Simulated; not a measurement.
Starting geometry of a relaxation of a model of amorphous IGZO (In$_{8}$Ga$_{8}$Zn$_{8}$O$_{32}$), as a machine-learned potential (CHGNet) left it. It is a model cell: composition and starting density were chosen by hand, and all elements were melted together.

```yaml
crystal:
  lattice:
    - [9.13306, 0.00000, 0.00000]
    - [0.00000, 9.13306, 0.00000]
    - [0.00000, 0.00000, 9.13306]
  atoms:
    - { symbol: In, position: [0.43900, 0.34985, 0.48539] }
    - { symbol: In, position: [0.34491, 0.66914, 0.30459] }
    - { symbol: In, position: [0.52545, 0.03554, 0.23104] }
    - { symbol: In, position: [0.11263, 0.91421, 0.06653] }
    - { symbol: In, position: [0.13970, 0.33326, 0.21205] }
    - { symbol: In, position: [0.80621, 0.45255, 0.31391] }
    - { symbol: In, position: [0.86306, 0.22508, 0.01441] }
    - { symbol: In, position: [0.25908, 0.01418, 0.53710] }
    - { symbol: Ga, position: [0.92534, 0.62293, 0.02378] }
    - { symbol: Ga, position: [0.50249, 0.38808, 0.10696] }
    - { symbol: Ga, position: [0.24240, 0.21485, 0.85221] }
    - { symbol: Ga, position: [0.76045, 0.88166, 0.84447] }
    - { symbol: Ga, position: [0.60914, 0.21298, 0.79592] }
    - { symbol: Ga, position: [0.29932, 0.67238, 0.63902] }
    - { symbol: Ga, position: [0.40030, 0.93114, 0.88278] }
    - { symbol: Ga, position: [0.90686, 0.64138, 0.67496] }
    - { symbol: Zn, position: [0.99970, 0.75233, 0.39169] }
    - { symbol: Zn, position: [0.98330, 0.09234, 0.72089] }
    - { symbol: Zn, position: [0.58936, 0.77703, 0.53445] }
    - { symbol: Zn, position: [0.61292, 0.73840, 0.12596] }
    - { symbol: Zn, position: [0.92625, 0.08929, 0.33536] }
    - { symbol: Zn, position: [0.60651, 0.51913, 0.79466] }
    - { symbol: Zn, position: [0.27984, 0.57090, 0.96482] }
    - { symbol: Zn, position: [0.08478, 0.37374, 0.59139] }
    - { symbol: O, position: [0.21403, 0.77830, 0.46167] }
    - { symbol: O, position: [0.44021, 0.13106, 0.85306] }
    - { symbol: O, position: [0.81689, 0.56419, 0.83907] }
    - { symbol: O, position: [0.02919, 0.02572, 0.53439] }
    - { symbol: O, position: [0.88367, 0.60192, 0.47654] }
    - { symbol: O, position: [0.59014, 0.85116, 0.94201] }
    - { symbol: O, position: [0.77689, 0.09178, 0.82370] }
    - { symbol: O, position: [0.05467, 0.14221, 0.12388] }
    - { symbol: O, position: [0.45624, 0.60140, 0.51293] }
    - { symbol: O, position: [0.97053, 0.30533, 0.40471] }
    - { symbol: O, position: [0.78917, 0.64266, 0.17804] }
    - { symbol: O, position: [0.26664, 0.25416, 0.63655] }
    - { symbol: O, position: [0.40374, 0.58998, 0.80233] }
    - { symbol: O, position: [0.39590, 0.86926, 0.67367] }
    - { symbol: O, position: [0.76534, 0.80740, 0.65422] }
    - { symbol: O, position: [0.92827, 0.82083, 0.93689] }
    - { symbol: O, position: [0.39425, 0.13155, 0.39037] }
    - { symbol: O, position: [0.54296, 0.82233, 0.32405] }
    - { symbol: O, position: [0.98943, 0.89996, 0.25807] }
    - { symbol: O, position: [0.26414, 0.44966, 0.35578] }
    - { symbol: O, position: [0.18755, 0.00544, 0.85448] }
    - { symbol: O, position: [0.64160, 0.34135, 0.96203] }
    - { symbol: O, position: [0.58680, 0.37144, 0.29356] }
    - { symbol: O, position: [0.45216, 0.58810, 0.11476] }
    - { symbol: O, position: [0.03605, 0.27121, 0.82243] }
    - { symbol: O, position: [0.35333, 0.92658, 0.09181] }
    - { symbol: O, position: [0.30520, 0.34064, 0.02668] }
    - { symbol: O, position: [0.74032, 0.11008, 0.19160] }
    - { symbol: O, position: [0.60933, 0.34535, 0.64780] }
    - { symbol: O, position: [0.13148, 0.66234, 0.08001] }
    - { symbol: O, position: [0.94371, 0.42179, 0.11046] }
    - { symbol: O, position: [0.10967, 0.58127, 0.67985] }
```

Method: PBE, scalar-relativistic without spin-orbit coupling (plane waves to 420 eV, PAW). Sampling: the zone centre alone; Fermi-Dirac width 0.02 eV; no spin polarisation. The cell may change its volume and shape.

Bonds are counted up to In-In 3.12 Å, In-Ga 2.90 Å, In-Zn 2.90 Å, In-O 2.76 Å, Ga-Ga 2.68 Å, Ga-Zn 2.68 Å, Ga-O 2.30 Å, Zn-Zn 2.68 Å, Zn-O 2.56 Å, O-O 1.58 Å. Two cations that share two anions don't count as bonded, nor two that share one unless they lie closer than In-In 3.04 Å, In-Ga 2.82 Å, In-Zn 2.82 Å, Ga-Ga 2.61 Å, Ga-Zn 2.61 Å, Zn-Zn 2.61 Å.

What does the relaxation do?

The energy falls by 23 meV/atom in 19 steps, and the largest force component goes from 0.28 to 0.029 eV/Å. The calculation finished and met its thresholds. The volume changes by -2.1 %, to 746.0 Å³ (the energy change holds a step of up to some meV/atom where a fresh plane-wave basis is taken at the new cell). Stress components of up to 0.0 GPa stay. Mean coordination at one set of cut-offs (metal atoms count anions alone where O, N, F or Cl are present): In 5.25 to 5.38, Ga 4.50 to 4.50, Zn 4.00 to 4.12, O 3.44 to 3.50.

Which 12 atoms move most, and how (Å, apart from the cell's own change and a common shift)?


```
atom     dx     dy     dz
----  -----  -----  -----
Zn19   0.57  -0.37  -0.40
O43   -0.34  -0.12  -0.13
O29   -0.25   0.23   0.01
O38   -0.26   0.00   0.21
Zn17  -0.02   0.22   0.14
O45   -0.20   0.13   0.07
O35   -0.04  -0.20  -0.13
O37    0.02  -0.20  -0.07
O28   -0.08  -0.17  -0.07
O27    0.12  -0.14  -0.06
Ga16   0.08   0.14   0.09
Ga15  -0.13   0.05   0.11
```
